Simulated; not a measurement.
Predicting one run from its neighbours: the energy against the vacuum, the (001) slab of Zr (cut from a parent of space group no. 194; 4 atoms in the cell)

```
Zr
1.0
    3.24615     0.00000     0.00000
   -1.62308     2.81125     0.00000
    0.00000     0.00000    37.76360
Zr
4
Direct
  0.66667   0.33333   0.39721
  0.33333   0.66667   0.46573
  0.66667   0.33333   0.53426
  0.33333   0.66667   0.60279
```

Level of theory: PBE (plane waves, PAW).

Base settings: basis.ecutwfc = 420 eV; kpoints.mp_grid.grid = 11 11 1; hamiltonian.xc = pbe; hamiltonian.pseudopotentials = {kind: paw} (the program's default PAW files); scf.occupations.method = gaussian; scf.occupations.width = 0.1 eV.

The last step of the ladder, which sets the zero, is vacuum between outermost atoms (Å) = 30.0.

The starting cell has typed, rounded lattice constants, without a prior relaxation at this level. The slab is cut from that crystal, and its faces are unrelaxed. Its lattice was rescaled by up to half a per cent.

The differences are negative here: closer images bind.

An empirical form: the interaction of two facing surfaces decays exponentially with the gap, by the tails of the wave functions or, on ionic faces, by the in-plane pattern of charges: ln|ΔF| = a + b·d. One k-point is taken across the vacuum.

```
vacuum (Å)  size of F less the last step's (meV/atom)  ln of it
----------  -----------------------------------------  --------
3.0                                            419.59     6.039
4.0                                            194.08     5.268
5.0                                             64.10     4.160
6.0                                                 ?         ?
7.0                                              4.58     1.522
```

Question: Fit the line to the 4 rows given and predict the withheld one.

Answer: Means: x̄ = 4.7500, ȳ = 4.2472. Σ(x − x̄)(y − ȳ) = -10.05 and Σ(x − x̄)² = 8.750, so b = -1.149 and a = ȳ − b·x̄ = 9.7050; the decay length is 0.87 Å. The largest residual of the fitted rows is 0.22. At x = 6.0 the line gives 2.811, that is 16.6 meV/atom. The run gave 17.93 meV/atom, a miss of 1.33 meV/atom (7 %). The table is a window of a longer ladder. The rows were chosen because the form fits them, the withheld one included, so this shows the method and is no test of the form.

Left out of this page: 7 runs of the series outside the window shown, repeating another row's setting, or not comparable.

Keys are those of the program.
